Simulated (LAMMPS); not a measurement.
MD of SiC (zinc blende) at zero pressure, 512 atoms, as a liquid; each row is its own run.

Level of theory: classical MD, pair style meam, file SiC.meam (LAMMPS).

| T (K) | viscosity (mPa s) |
|---|---|
| 3190 | 12.5 |
| 3620 | 7.82 |
| 4060 | 5.17 |

### Question
Fit an Arrhenius law, ln y = a + b / x, to these rows (x is the first column, y the second) and predict the run at x = 3770.

### Answer
Least squares gives a = -1.5814 and b = 13120. The slope times kB gives an activation energy of 1.13 eV. At x = 3770 the fit predicts 6.68 mPa s. The run itself gave 6.6 ± 0.7 mPa s, so the fit is 1.4 % high, within the run's error.

Caution (row 3190): enthalpy drifts during the constant-pressure average: a transition or slow ageing; fluctuation values are void.

Caution: at ambient pressure real SiC sublimes or decomposes before or as it melts, so this liquid is the model's.

Caution (row 3190): this liquid lies under the melting point of about 3560 K that MEAM SiC.meam gives, so it is undercooled.
